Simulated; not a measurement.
Structure of liquid or glassy (it is in mid-quench) Sn$_{24}$O$_{24}$ (periodic cell): The frame is taken from the quench, at a set temperature of 1035 K (mean kinetic temperature of the ramp that ends there 1065 K), run with the CHGNet potential and a short-range wall. O atoms were pushed apart under 1.9 Å during the dynamics, to hinder bonds among them. The volume is set by the preparation, not predicted. It is a model cell: composition and starting density were chosen by hand, and all elements were melted together. Levels lie close to the Fermi energy in this frame, and no moments were tried. The stretch lasted under a few ps.

```
CELL_PARAMETERS angstrom
      9.96703     0.00000     0.00000
      0.00000     9.96703     0.00000
      0.00000     0.00000     9.96703
ATOMIC_POSITIONS crystal
  Sn 0.63919 0.87327 0.38838
  Sn 0.28196 0.05281 0.85742
  Sn 0.65164 0.14094 0.66178
  Sn 0.96924 0.85379 0.80719
  Sn 0.32737 0.37471 0.67992
  Sn 0.10685 0.63542 0.62464
  Sn 0.56493 0.91262 0.99996
  Sn 0.62663 0.40734 0.84766
  Sn 0.48932 0.53229 0.33118
  Sn 0.83588 0.48828 0.42580
  Sn 0.99050 0.84234 0.43185
  Sn 0.02156 0.10181 0.09317
  Sn 0.69871 0.69394 0.69033
  Sn 0.73652 0.64422 0.14020
  Sn 0.18362 0.71358 0.21740
  Sn 0.36758 0.18690 0.33133
  Sn 0.35372 0.69056 0.85011
  Sn 0.35953 0.85262 0.52563
  Sn 0.92579 0.19434 0.84682
  Sn 0.72829 0.15816 0.27296
  Sn 0.33905 0.36099 0.00659
  Sn 0.07265 0.35813 0.26401
  Sn 0.99041 0.52421 0.95493
  Sn 0.00292 0.15843 0.48904
  O  0.67370 0.21356 0.86423
  O  0.10289 0.64035 0.82620
  O  0.37484 0.58051 0.99625
  O  0.01489 0.55915 0.32447
  O  0.13633 0.39721 0.01281
  O  0.07093 0.96735 0.94443
  O  0.30500 0.32586 0.46744
  O  0.32034 0.67159 0.34896
  O  0.75764 0.66519 0.34004
  O  0.86922 0.33325 0.28001
  O  0.52690 0.37233 0.65263
  O  0.92706 0.39119 0.81095
  O  0.59288 0.79921 0.16676
  O  0.87183 0.16479 0.65342
  O  0.04919 0.97529 0.58351
  O  0.81670 0.06361 0.09637
  O  0.29063 0.88928 0.73659
  O  0.12192 0.88882 0.28371
  O  0.35006 0.91868 0.99697
  O  0.33506 0.61112 0.66726
  O  0.38205 0.35881 0.19634
  O  0.55764 0.76097 0.53966
  O  0.85823 0.02123 0.37355
  O  0.54792 0.74740 0.83000
```

Method: PBE, scalar-relativistic without spin-orbit coupling (plane waves to 420 eV, PAW). Sampling: the zone centre alone; Fermi-Dirac width 0.1 eV; no spin polarisation. One k-point is coarse where levels lie close to the Fermi energy, as here: forces can move by some tenths of an eV/Å on a denser mesh.

Problem. What static pressure (without the ions' kinetic part) does the frame have on this sampling and cutoff?

Solution. 2.77 GPa

Problem. Which atoms bear the largest forces, and how large is the r.m.s. force component?

Solution. Sn17 (4.25 eV/Å along [-0.20, 0.87, -0.46]), Sn15 (3.54 eV/Å along [-0.27, -0.43, -0.86]), O27 (3.38 eV/Å along [0.04, -0.69, 0.72]), O32 (3.15 eV/Å along [0.79, -0.18, 0.59]), Sn22 (2.44 eV/Å along [0.84, 0.54, -0.10]), O45 (2.32 eV/Å along [0.41, 0.08, 0.91]), Sn21 (2.11 eV/Å along [-0.03, 0.54, -0.84]), O34 (2.05 eV/Å along [-0.93, -0.33, -0.16]). The r.m.s. component is 1.00 eV/Å.
